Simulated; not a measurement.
GaSe (P-6m2, No. 187), treated with PBEsol (PAW).

Run with plane-wave cutoff 520 eV, 12×12×2 k mesh (along the axes of the cell as run), Fermi–Dirac smearing 0.01 eV, scalar-relativistic PAW data made under PBE.

Cell (measured lattice):

```
CELL_PARAMETERS angstrom
      3.74300     0.00000     0.00000
     -1.87150     3.24153     0.00000
      0.00000     0.00000    15.91900
ATOMIC_POSITIONS crystal
  Se 0.66667 0.33333 0.15000
  Se 0.66667 0.33333 0.85000
  Ga 0.33333 0.66667 0.42500
  Ga 0.33333 0.66667 0.57500
  Ga 0.00000 0.00000 0.07500
  Ga 0.00000 0.00000 0.92500
  Se 0.00000 0.00000 0.35000
  Se 0.00000 0.00000 0.65000
```

### Question
Give the computed band gap.

### Answer

- band gap = 0.97 eV (direct)

Note: cell and atoms aren't relaxed at this level (largest force component 0.46 eV/Å); this cell isn't known to be the ambient phase, and symmetry holds it in the calculation.

Spin–orbit coupling is not included.
